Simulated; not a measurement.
**HgTe, pressure series**

The reference is HgTe in the zinc blende structure (space group F-43m, No. 216; a = 6.573 Å).

Cell and atoms are relaxed at each pressure.

The values are results of r2SCAN (PAW; 500 eV plane waves; no spin-orbit coupling), not measurements.

```tsv
variant	lattice parameter a	band gap
base	657.3 pm	zero
pressure −2 GPa	670.1 pm	zero
pressure −1 GPa	[?]	zero
pressure 0.9 GPa	652.7 pm	zero
pressure 2.1 GPa	647.2 pm	zero
pressure 4.5 GPa	638.0 pm	zero
pressure 9 GPa	624.7 pm	zero
pressure 22.5 GPa	599.2 pm	0.23 eV
pressure 30 GPa	589.4 pm	0.37 eV
```

**Question.** Fill in the withheld entries from the trend.

**Answer.** 
- pressure −1 GPa, lattice parameter a: 663.2 pm

Spin-orbit coupling, missing from the scalar runs, can matter with Hg and Te. Load acts through the strain it causes; cell and atoms are relaxed under it. No phonon test of stability was made. Tetrahedral semiconductors of this kind turn to denser phases somewhere between about 1 and 50 GPa; those were not computed, so compressed cells here can lie past the real transition. The final runs are not spin-polarised. The zero gap at ambient pressure is a real property of zinc blende HgTe, a semimetal with inverted bands: the s-like level at Γ lies below the p-like ones that form the band edges. The pressure at which a gap opens depends on the functional and on spin-orbit coupling.
